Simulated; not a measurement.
The parent structure is GeSe (space group P6_3mc, No. 186; a = 4.710 Å, c = 5.685 Å; a hypothetical phase, not in the database extracts checked). Axes: x lies along a and z along c of the hexagonal cell.

Calculations: PBEsol/PAW, no spin-orbit coupling, earlier PAW set.

Perturbation: a pure shear with ε_xy = ε_yx = 0.0034; the atoms relax in the strained cell.

Q: What happens to the energy relative to the base and stress?

A: The energy hardly moves; the stress (xx, yy, zz, yz, xz, xy; compression positive) is (-0.01, -0.01, 0.00, 0.00, 0.00, 0.02) GPa.

With compression positive, a stable crystal would answer this positive shear with a negative xy stress. The small positive value pushes the shear further, which points to a parent that is unstable against it at this level. Stability against other distortions was not tested.
